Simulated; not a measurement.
Diamond-structure Si (strained, which lowers its symmetry to I4_1/amd; not the β-tin phase), r2SCAN with spin-orbit coupling, rigid bands: Condition of this run: biaxial stress in (001) of 1.8 GPa (compression positive) (the target of the relaxation). band gap 0.62 eV, N_c = 2.03e19 cm⁻³ and N_v = 1.03e19 cm⁻³ at 300 K, conductivity masses along x (a = (0.00, 2.69, 2.74) Å; b = (2.69, 0.00, 2.74) Å; c = (2.69, 2.69, 0.00) Å) of 0.338 mₑ (electrons) and 0.299 mₑ (holes). Take k_BT = 0.02585 eV.

**Question.** Find the intrinsic carrier density and the intrinsic Fermi level.

**Answer.** n_i = √(N_c N_v) exp(−E_g/2k_BT) = 1.45e19 × exp(−11.99) = 9.0e13 cm⁻³. The level lies (k_BT/2) ln(N_v/N_c) = -9 meV from mid-gap (positive towards the conduction band). Each 0.1 eV added to the gap lowers n_i by a factor of 6.9.

**Question.** A film of it is 8 nm thick, with its normal along the direction named. Estimate the confinement energies in an infinite well.

**Answer.** ħ²π²/(2m t²) = 0.376 eV·nm²/(m/mₑ × t²) gives 17.4 meV for electrons and 19.7 meV for holes, so the gap would widen to about 0.66 eV. Finite barriers and nonparabolic bands lower this, and with several valleys or bands the heaviest mass along the normal sets the lowest level, not this average.

**Question.** What thermal injection velocity √(2k_BT/πm) limits a ballistic channel along the direction named?

**Answer.** 9.25e6 cm/s for electrons and 9.84e6 cm/s for holes, a ratio of √(m_h/m_e) = 0.941, for dilute carriers.

Rigid, parabolic bands with the computed gap; masses take one relaxation time for all states. Geometry: cell and atoms relaxed with PBEsol.
